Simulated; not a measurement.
Consider a 16-atom cell of (Si,Sn) started in the diamond structure, site fractions Si 0.375, Sn 0.625, short-range order -0.07 in the first shell of the mixed sites (0 is random, a negative value favours unlike neighbours), space group Cm at the end. Its start, a diamond cell that a pre-relaxation with CHGNet left sheared and distorted (the PBE relaxation brings the lattice back close to cubic):

```yaml
crystal:
  lattice:
    - [-0.17054, 5.33996, 5.82722]
    - [5.65668, 0.00000, 5.65668]
    - [6.78917, 6.33253, -1.13250]
  atoms:
    - { symbol: Sn, position: [0.00604, 0.00202, 0.88758] }
    - { symbol: Sn, position: [0.00624, 0.03455, 0.42466] }
    - { symbol: Sn, position: [0.00604, 0.60437, 0.88758] }
    - { symbol: Si, position: [0.03251, 0.47082, 0.52584] }
    - { symbol: Si, position: [0.51485, 0.97368, 0.03779] }
    - { symbol: Si, position: [0.50694, 0.99424, 0.52331] }
    - { symbol: Sn, position: [0.44169, 0.54149, 0.97533] }
    - { symbol: Si, position: [0.50694, 0.47550, 0.52331] }
    - { symbol: Sn, position: [0.13067, 0.15366, 0.06201] }
    - { symbol: Si, position: [0.15858, 0.11592, 0.58191] }
    - { symbol: Sn, position: [0.05105, 0.61708, 0.21478] }
    - { symbol: Si, position: [0.15858, 0.64358, 0.58191] }
    - { symbol: Sn, position: [0.61458, 0.09290, 0.20783] }
    - { symbol: Sn, position: [0.59765, 0.09514, 0.71207] }
    - { symbol: Sn, position: [0.61458, 0.58468, 0.20783] }
    - { symbol: Sn, position: [0.65304, 0.60035, 0.64625] }
```

The mixing enthalpy is taken against the end members in the diamond type, relaxed in the same cell and mesh.

Methods: PBE (plane waves to 420 eV, PAW); HSE06 (plane waves to 420 eV, PAW). Geometries and values that name no level are of the first. No spin–orbit coupling. Its k-point mesh 4×4×4, Fermi–Dirac width 0.01 eV. HSE06 ran on meshes of its own (3×3×3); its edges and gaps are taken over the mesh and over extra points off it, mostly where PBE has its edges.

| end member | weight | volume per atom (Å³) | PBE gap (eV) |
|---|---|---|---|
| Si | 0.375 | 20.46 | 0.61 |
| Sn | 0.625 | 36.76 | 0.00 |

### Question
Predict the alloy's volume, bond lengths, mixing enthalpy and gap.

### Answer
- volume per atom: 29.94 Å³
- Si–Sn bonds: 2.667 Å on average, from 2.577 to 2.771 (16)
- Sn–Sn bonds: 2.803 Å on average, from 2.754 to 2.887 (12)
- Si–Si bonds: 2.477 Å on average, from 2.443 to 2.510 (4)
- mixing enthalpy per site of the mixed sublattice: 154 meV
- departure of the mean lattice parameter from Vegard's line: under 0.15 %, inside the noise of the relaxations
- PBE gap over the mesh and listed points off it: closed or nearly so
- HSE06 gap (3×3×3 mesh): 0.04 eV, so closed or nearly so: the coarse mesh and the missing spin–orbit coupling of Sn can shift it by more than its size
